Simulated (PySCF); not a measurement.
PySCF 2.14.0, R2SCAN/def2-svp, df: Ga(H)(F)2(HNMe2) (CNC.[F][GaH][F]), 14 atoms. The geometry is a generated start, not checked to be a minimum at this level.

```yaml
task: energy and gradient
method: r2scan
basis: def2-svp
two_electron_scheme: density fitting
mol.max_memory: 7000 MB
mf.init_guess: minao (default)
mf.DIIS: CDIIS (default)
mf.diis_space: 8 (default)
mf.conv_tol: 1e-09 (default)
basis functions (reference run): 142
grid points (reference run): 1133392
```

```xyz
14

Ga     1.4416     1.1751     0.3344
H      2.7433     0.6961    -0.2536
F      1.3688     1.3045     2.0845
F      0.5944     2.3957    -0.5787
C      0.0873    -1.3431    -0.7742
N     -0.0838    -0.3464     0.2781
C     -1.3985     0.2925     0.2286
H     -0.6846    -2.1185    -0.7250
H      0.0358    -0.8459    -1.7436
H      1.0700    -1.8084    -0.6772
H     -0.0076    -0.8152     1.1827
H     -2.2086    -0.4347     0.3349
H     -1.4997     0.8168    -0.7217
H     -1.4583     1.0316     1.0307
```
Charge 0, spin multiplicity 1.

Yardstick: the run with mf.grids.level = 8, which is not proven converged either. One run each, on a shared machine, so no times are given.

Measured:

| setting | grid points | energy against the reference | difference in forces (largest component) |
|---|---|---|---|
| the reference | 1133392 | — | — |
| mf.grids.level = 6 | 659600 | −0.0048 meV/atom | 2.3 meV/Å |
| mf.grids.level = 5 | 449424 | +0.0057 meV/atom | 3.5 meV/Å |
| mf.grids.level = 4 | 298808 | +0.078 meV/atom | 6.7 meV/Å |
| mf.grids.level = 3 (default) | 170032 | +0.100 meV/atom | 37 meV/Å |
| mf.grids.level = 1 | 53272 | +0.50 meV/atom | 160 meV/Å |
| mf.grids.level = 0 | 12792 | +170 meV/atom | 1100 meV/Å |

**Question.** How far does the result lie from the reference with mf.grids.level = 2?

**Answer.** grid points: 112888; energy against the reference: −0.98 meV/atom; difference in forces (largest component): 31 meV/Å. Total energies are compared; such shifts often cancel in part in energy differences. The gradients leave out the derivatives of the grid weights.
